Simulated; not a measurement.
The parent structure is ZrN in the rock salt structure (space group Fm-3m, No. 225; a = 4.586 Å; relaxed with 0.1 eV smearing). Axes: x, y, z lie along the cube axes.

Calculations: r2SCAN (plane waves to 500 eV, PAW, no spin-orbit coupling).

Modification: strain tensor (xx, yy, zz, yz, xz, xy) = (+0.55, −1.08, +0.08, −1.56, −0.49, +1.13) %; the atoms relax in the strained cell.

### Question
Predict the new energy relative to the base.

### Answer
The energy grows by 10 meV/atom.

### Question
What happens to the stress?

### Answer
The stress (xx, yy, zz, yz, xz, xy; compression positive) comes out as (-1.7, 5.7, 0.3, 4.1, 1.3, -3.0) GPa.

Whether these cells are dynamically stable was not tested. The final runs are not spin-polarised. An odd electron count without spin: ZrN.

The program is a quantum-chemistry and plane-wave code.
